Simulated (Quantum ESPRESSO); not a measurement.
**Convergence series on YAlCo (Amm2, 12 atoms in the cell)**

```
CELL_PARAMETERS angstrom
      8.49568     0.00000     0.00000
      0.00000     2.72907     4.64427
      0.00000    -2.72907     4.64427
ATOMIC_POSITIONS crystal
  Y  0.29796 0.33360 0.33360
  Y  0.70204 0.33360 0.33360
  Y  0.17504 0.67030 0.67030
  Y  0.82496 0.67030 0.67030
  Al 0.22864 0.99589 0.99589
  Al 0.77136 0.99589 0.99589
  Al 0.50000 0.83429 0.33847
  Al 0.50000 0.33847 0.83429
  Co 0.50000 0.83341 0.83341
  Co 0.00000 0.17285 0.64873
  Co 0.00000 0.64873 0.17285
  Co 0.00000 0.17215 0.17215
```
Moments meant for the start (each program seeds them in its own way; μB, in the order of the atoms Y Y Y Y Al Al Al Al Co Co Co Co): 0.0 0.0 0.0 0.0 0.0 0.0 0.0 0.0 0.0 3.0 3.0 3.0.

Level of theory: PBEsol, PSlibrary ultrasoft (PBE) pseudopotentials (plane waves; Quantum ESPRESSO).

The starting cell comes from a database of computed structures (which also holds hypothetical and non-ambient phases and stackings), without a prior relaxation at this level. The magnetic order is the one reached from the typed start; others were not searched systematically. In the base run, with a pressure of about -6 GPa the cell is away from its equilibrium volume at this level. Without a gap this mesh is coarse (it stands for a supercell whose shortest vector is 17 Å).

Held fixed: occupations = smearing; smearing = cold; degauss = 0.0147 Ry; nspin = 2; input_dft = pbesol; K_POINTS = automatic 2 4 4 0 0 0; conv_thr = 1e-10 Ry; mixing_beta = 0.2. Moved along with it: ecutrho.

ΔF is the free energy per atom less that of the last row (50 Ry). That row is not converged itself: the energy still falls by 8.7 meV/atom in the last step, so ΔF understates the distance from the full-basis limit.

The magnetic state is not the same in all runs (site moments differ, or a search went on to a lower state), so steps between rows are not convergence errors alone.

```
ecutwfc  ΔF (meV/atom)  pressure (GPa)  largest force (eV/Å)  size of the net moment (μB/atom)  plane waves  iterations
-------  -------------  --------------  --------------------  --------------------------------  -----------  ----------
20 Ry           2730.9         -110.95                 0.644                              0.00         2217          45
25 Ry            491.7          -33.50                 0.521                              0.09         3090          50
30 Ry                ?          -10.86                 0.238                              0.15         4043          55
35 Ry                ?           -6.17                 0.248                              0.17         5127          55
40 Ry             17.0           -6.10                 0.246                              0.17         6236          52
45 Ry              8.7           -6.37                 0.237                              0.17         7440          56
50 Ry             0.00           -6.29                 0.243                              0.17         8698          51
```

Q: Some entries are withheld; supply them.

A: 
- 30 Ry, ΔF (meV/atom): 72.4
- 35 Ry, ΔF (meV/atom): 21.4
